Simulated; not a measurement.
The reference is InSe in the beta-GaS type structure (space group P6_3/mmc, No. 194; layered, stacked along the Cartesian z axis).

```xyz
8
Lattice="3.9529 0.0000 0.0000 -1.9765 3.4233 0.0000 0.0000 0.0000 16.3089" Properties=species:S:1:pos:R:3 pbc="T T T"
In     0.0000     2.2822    10.8569
In     1.9765     1.1411     2.7024
In     1.9765     1.1411     5.4520
In     0.0000     2.2822    13.6064
Se     0.0000     2.2822     1.4086
Se     1.9765     1.1411     9.5631
Se     1.9765     1.1411    14.9002
Se     0.0000     2.2822     6.7458
```

Calculations: plane-wave PAW DFT at the PBEsol-D3(BJ) level (unnamed code 420 eV), without spin-orbit coupling.

For the base:

| Quantity | Result |
|---|---|
| Lattice parameter a | 3.953 Å |
| c/a ratio | 4.126 |

One thing is altered: full substitution In → Cd; the structure is relaxed again.

Tabulated Pauling electronegativity and covalent radius: In 1.78, 1.42 Å; Cd 1.69, 1.44 Å.

How does this affect the lattice parameter a?

The lattice parameter a increases by 0.353 Å to 4.306 Å.

Predict the new c/a ratio.

The c/a ratio shrinks by 0.867 to 3.259.

Whether these cells are dynamically stable was not tested. As relaxed here, CdSe is a hypothetical phase, not in the database extracts checked. CdSe changed shape or symmetry markedly on relaxing and may have left the parent's structure type.
